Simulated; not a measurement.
Band offset of NaI/KBr (001) on KBr by the potential line-up, from a (001) superlattice of 6 layers of NaI and 6 of KBr (both in the rock salt type), in-plane lattice that of KBr; the cell holds Na6I6K6Br6. Offsets are the edge of KBr less that of NaI.

Values marked by level come from PBE (plane waves to 420 eV, PAW); HSE06 (plane waves to 420 eV, PAW). Geometries and values that name no level are of the first. Spin–orbit coupling is left out; PBE gaps are too small against experiment; with elements this heavy it can move edges by tenths of an eV. Its k-point mesh 5×5×1, Fermi–Dirac width 0.01 eV. HSE06 ran on meshes of its own (4×4×3); its edges and gaps are taken over the mesh and over extra points off it, mostly where PBE has its edges.

```
quantity (eV)                                           NaI     KBr
---------------------------------------------------  ------  ------
valence edge over the bulk's mean potential (HSE06)  -2.201  -1.874
conduction edge over the same (HSE06)                 2.281   3.598
```

In the superlattice the mean electrostatic potential energy in KBr lies -1.543 eV against that in NaI (PBE).

Question: Work out the offsets and the type of alignment.

Answer: Valence: -1.874 − (-2.201) + (-1.543) = -1.22 eV. Conduction: 3.598 − (2.281) + (-1.543) = -0.23 eV. The junction is type II (staggered).
